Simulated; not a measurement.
**A computed series for TaN: response to strain**

Take TaN (space group P-6m2, No. 187) as the base.

```xyz
2
Lattice="2.9501 0.0000 0.0000 -1.4750 2.5548 0.0000 0.0000 0.0000 2.8977" Properties=species:S:1:pos:R:3 pbc="T T T"
Ta     0.0000     0.0000     1.4489
N      1.4750     0.8516     0.0000
```

Cartesian axes are those of the cell as printed.

Strains are applied to the cell and any free atomic positions relax; under biaxial strain the out-of-plane vector relaxes too; under stress the whole cell relaxes.

Level of theory: PBE (PAW; 420 eV plane waves; no spin-orbit coupling), earlier PAW set.

Notes on the quantities. pressure: mean of the normal stresses, compression positive; energy relative to the base: free energy F.

| case | pressure | energy relative to the base | volume per atom |
|---|---|---|---|
| base | 0.0 GPa | 0 meV/atom | 10.92 Å³ |
| biaxial strain +0.85 %, plane normal [001], relaxed out of plane | (withheld) | – | 11.07 Å³ |
| isotropic strain −2.67 % | 32.7 GPa | +81 meV/atom | 10.07 Å³ |
| isotropic strain −1.81 % | 20.9 GPa | +36 meV/atom | 10.34 Å³ |
| isotropic strain +4.89 % | (withheld) | +0.211 eV/atom | 12.60 Å³ |
| uniaxial strain ε_xx = −1.84 % | 6.4 GPa | +7.6 meV/atom | 10.72 Å³ |
| uniaxial strain ε_zz = +3.29 % | -10.7 GPa | +28 meV/atom | 11.28 Å³ |
| uniaxial stress, 1 GPa compression along z | – | 0.0 meV/atom | 10.91 Å³ |
| tensor shear ε_xy = +0.30 % | 0.0 GPa | +0.3 meV/atom | 10.92 Å³ |
| uniaxial stress, 5 GPa tension along z | – | +1.2 meV/atom | 10.97 Å³ |

### Question
What belongs in the blanks?

### Answer

- biaxial strain +0.85 %, plane normal [001], relaxed out of plane, pressure: -4.3 GPa
- isotropic strain +4.89 %, pressure: -35.3 GPa

A case with no gap was solved on a k-mesh chosen for an insulator, which is coarse for it. Stability under load was not tested beyond the relaxation. The final runs are not spin-polarised. This is not the structure that TaN has at room temperature and ambient pressure.
